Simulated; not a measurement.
Starting structure for a constructed model of the (100) surface of germanium, top plane replaced by As dimers, 2x1 (bottom of the slab: dihydride, held).

```yaml
crystal:
  lattice:
    - [8.14587, 0.00000, 0.00000]
    - [0.00000, 4.07294, 0.00000]
    - [0.00000, 0.00000, 27.50000]
  atoms:
    - { symbol: Ge, position: [0.25000, 0.00000, 0.33521] }
    - { symbol: Ge, position: [0.75000, 0.00000, 0.33521] }
    - { symbol: Ge, position: [0.25000, 0.50000, 0.38758] }
    - { symbol: Ge, position: [0.75000, 0.50000, 0.38758] }
    - { symbol: Ge, position: [0.00000, 0.50000, 0.43994] }
    - { symbol: Ge, position: [0.50000, 0.50000, 0.43994] }
    - { symbol: Ge, position: [0.00000, 0.00000, 0.49230] }
    - { symbol: Ge, position: [0.50000, 0.00000, 0.49230] }
    - { symbol: Ge, position: [0.25000, 0.00000, 0.54467] }
    - { symbol: Ge, position: [0.75000, 0.00000, 0.54467] }
    - { symbol: Ge, position: [0.25000, 0.50000, 0.59703] }
    - { symbol: Ge, position: [0.75000, 0.50000, 0.59703] }
    - { symbol: Ge, position: [0.00000, 0.50000, 0.64939] }
    - { symbol: Ge, position: [0.50000, 0.50000, 0.64939] }
    - { symbol: As, position: [0.09807, 0.00000, 0.70134] }
    - { symbol: As, position: [0.40193, 0.00000, 0.67606] }
    - { symbol: H, position: [0.39806, 0.00000, 0.29866] }
    - { symbol: H, position: [0.10194, 0.00000, 0.29866] }
    - { symbol: H, position: [0.89806, 0.00000, 0.29866] }
    - { symbol: H, position: [0.60194, 0.00000, 0.29866] }
```

Method: PBE (plane waves to 420 eV, PAW).

Slab: 20 atoms, 11.1 Å thick at the start with caps and adatoms (thin: gaps and levels are the slab's own); k 4x7x1, smearing 0.025 eV, dipole-corrected; 8 atoms held, the rest relaxed; start symmetry kept, larger cells not searched; no spin, no spin-orbit, no U. Held atoms (counted from 1): 1, 2, 3, 4, 17, 18, 19, 20.

Which atoms move most when this structure relaxes, how far, and what energy is gained?

the energy falls by 1.41 eV. It is one candidate, not shown to be the stable structure of the face. Moves over a fifth of the largest (Å, atoms counted from 1):

```csv
atom,Δx,Δy,Δz
As16,0.04,0.00,0.68
Ge11,0.00,0.00,-0.23
Ge14,-0.20,0.00,-0.04
Ge13,0.20,0.00,-0.04
Ge12,0.00,0.00,0.16
Ge9,0.00,0.00,-0.15
```

Path of the relaxation:

| step | E − E_final (eV) | largest force component (eV/Å) |
|---|---|---|
| 1 | 1.414 | 2.456 |
| 2 | 0.747 | 2.154 |
| 3 | 0.280 | 1.249 |
| 4 | 0.027 | 0.372 |
| 5 | 0.000 | 0.034 |
| 6 | 0.000 | 0.013 |
